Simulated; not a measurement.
A periodic model of liquid or glassy (it is in mid-quench) Si₁₈Ba₆O₄₂: The frame is taken from the quench, at a set temperature of 1885 K (mean kinetic temperature of the ramp that ends there 2059 K), run with the CHGNet potential and a short-range wall. O atoms were pushed apart under 1.9 Å during the dynamics, to hinder bonds among them. The volume is set by the preparation, not predicted. It is a model cell: composition and starting density were chosen by hand, and all elements were melted together. The stretch lasted under a few ps.

```
BaO7Si3
1.0
   10.07378     0.00000     0.00000
    0.00000    10.07378     0.00000
    0.00000     0.00000    10.07378
Si Ba O
18 6 42
Cartesian
  3.86273   7.19951   1.06677
  5.97047   6.02315   9.20130
  3.77757   4.20421   9.34825
  0.94979   9.36735   6.31024
  1.22946   6.08087   9.40670
  8.46336   7.47106   6.60012
  3.36387   9.07509   4.38066
  0.09557   2.10381   5.86024
  4.13678   1.90940   5.24104
  5.24782   6.30311   3.73233
  8.39110   5.39241   9.00630
  2.56653   9.72271   1.68470
  2.43512   3.79656   7.04040
  4.24899   1.80127   0.87281
  0.89921   9.26417   9.21636
  8.35501   6.38183   3.48793
  8.96591   3.40607   3.13052
  6.11992   2.36113   2.93181
  7.27852   9.47298   0.83013
 10.02267   2.62979   9.75728
  5.05981   9.40002   7.80610
  7.20226   0.07995   5.11897
  6.61937   4.16500   6.39543
  1.97280   6.00929   3.98850
  1.48479   2.60326   7.35918
  8.62423   6.18521   7.56757
  4.96970   1.57847   6.56513
  0.63294   7.42451   9.00966
  4.94756   7.09517   9.92032
  7.33729   8.51379   6.82581
  9.57938  10.06217   9.40496
  5.75781   6.47724   7.75156
  5.19773   4.64428   9.92291
  2.89949   2.97003   5.12330
  1.74270   5.26660   6.79614
 10.06845   5.06389   9.65056
  3.91833   8.92288   1.12498
  4.47874   5.39672   4.71368
  9.31038   2.42863   1.96570
  7.30754   3.41102   3.58168
  5.17239   1.04840   9.96973
  3.27169   1.03251   1.92711
 10.04389   3.22115   4.47832
  1.64482   9.38178   0.51204
  3.85721   3.81584   7.69935
  9.53356   8.70212   6.27435
  8.69060   2.00884   6.72357
  6.77987   6.06317   3.56962
  2.24402   9.17118   3.12388
  1.06276   0.82724   5.58814
  9.18482   4.98317   3.19051
  2.30449   8.58756   5.62694
  8.78091   6.54746   5.09996
  4.79746   8.27269   4.41073
  1.76031   9.56899   7.78731
  2.65673   5.41491   9.13488
  3.75809   0.40676   4.87922
  5.33152   2.74473   1.67837
  3.09854   2.96330   0.22810
  2.41213   6.69622   1.09111
  5.23995   2.54354   4.30697
  4.51308   6.67534   2.40794
  7.73003   3.86508   8.80106
  6.70835   0.70336   2.86782
  7.50753   6.55382   9.66587
  8.48330   7.34260   2.21716
```

Level of theory: PBE, scalar-relativistic without spin-orbit coupling (plane waves to 420 eV, PAW). Sampling: the zone centre alone; Fermi-Dirac width 0.1 eV; no spin polarisation.

**Question.** What static pressure (without the ions' kinetic part) does the frame have on this sampling and cutoff?

**Answer.** 2.52 GPa

**Question.** Predict the force on each atom.

**Answer.** 
| atom | Fx | Fy | Fz |
|---|---|---|---|
| Si1 | 2.27 | 3.84 | -1.36 |
| Si2 | -2.13 | 0.60 | 2.00 |
| Si3 | -1.42 | -1.11 | -0.91 |
| Si4 | 3.07 | 0.94 | -0.51 |
| Si5 | 2.70 | -1.13 | 1.60 |
| Si6 | 1.20 | -2.18 | -2.18 |
| Si7 | -0.55 | -1.11 | 1.04 |
| Si8 | -1.33 | 3.06 | 1.45 |
| Si9 | -1.86 | 1.44 | 1.60 |
| Si10 | -0.60 | 2.16 | 2.14 |
| Si11 | 2.21 | -2.30 | -1.47 |
| Si12 | 4.48 | -1.63 | 0.15 |
| Si13 | -1.93 | 2.80 | -6.18 |
| Si14 | -0.71 | 2.27 | -0.32 |
| Si15 | -3.22 | -1.63 | -2.27 |
| Si16 | 0.80 | 0.41 | -1.19 |
| Si17 | -0.47 | -0.58 | 2.81 |
| Si18 | 3.29 | -2.53 | 4.41 |
| Ba19 | 0.52 | -0.50 | 0.36 |
| Ba20 | 0.01 | -2.00 | -1.05 |
| Ba21 | -1.09 | -0.04 | 0.28 |
| Ba22 | 0.14 | 1.34 | -0.07 |
| Ba23 | -0.58 | -0.51 | -0.54 |
| Ba24 | -0.27 | -1.27 | 1.23 |
| O25 | -3.31 | -1.71 | 0.06 |
| O26 | 1.00 | -0.48 | -0.24 |
| O27 | 1.27 | -0.21 | 1.50 |
| O28 | -0.18 | 5.11 | -0.51 |
| O29 | -0.35 | 0.99 | 1.15 |
| O30 | -2.55 | -0.27 | 0.99 |
| O31 | 0.68 | -0.85 | -0.42 |
| O32 | 0.09 | -1.29 | -2.77 |
| O33 | 1.25 | 0.85 | -0.79 |
| O34 | -0.24 | 0.73 | 2.57 |
| O35 | 0.32 | -1.44 | -0.67 |
| O36 | -1.79 | 1.40 | -0.18 |
| O37 | 0.14 | -2.23 | 0.44 |
| O38 | -0.58 | -0.30 | 0.52 |
| O39 | -0.03 | -0.16 | -0.30 |
| O40 | 0.97 | -1.61 | -1.50 |
| O41 | 0.62 | -1.92 | -1.97 |
| O42 | -0.33 | 2.54 | 0.08 |
| O43 | -0.28 | -2.85 | 2.13 |
| O44 | -1.63 | 0.47 | -0.75 |
| O45 | 2.54 | -0.27 | 2.90 |
| O46 | 3.47 | 0.68 | -0.02 |
| O47 | 2.98 | -0.20 | -2.50 |
| O48 | -0.64 | -0.26 | 0.56 |
| O49 | -0.45 | -1.56 | 2.05 |
| O50 | -1.71 | -2.30 | -0.07 |
| O51 | 0.78 | 2.12 | -1.37 |
| O52 | -1.03 | -0.95 | -0.98 |
| O53 | -0.76 | 1.77 | 0.93 |
| O54 | -0.51 | -1.65 | -0.63 |
| O55 | -1.69 | -0.39 | 1.65 |
| O56 | 0.32 | -1.09 | 0.65 |
| O57 | -0.08 | 0.65 | -1.03 |
| O58 | -1.52 | 1.36 | -1.46 |
| O59 | 1.60 | 0.51 | -0.84 |
| O60 | -4.21 | -1.46 | -0.64 |
| O61 | 1.54 | 0.06 | -2.22 |
| O62 | -0.04 | -0.81 | -0.50 |
| O63 | 1.33 | 3.38 | 0.72 |
| O64 | -0.91 | 2.89 | -0.89 |
| O65 | -1.18 | -0.77 | 2.18 |
| O66 | 0.57 | 1.12 | 1.18 |
(forces in eV/Å)
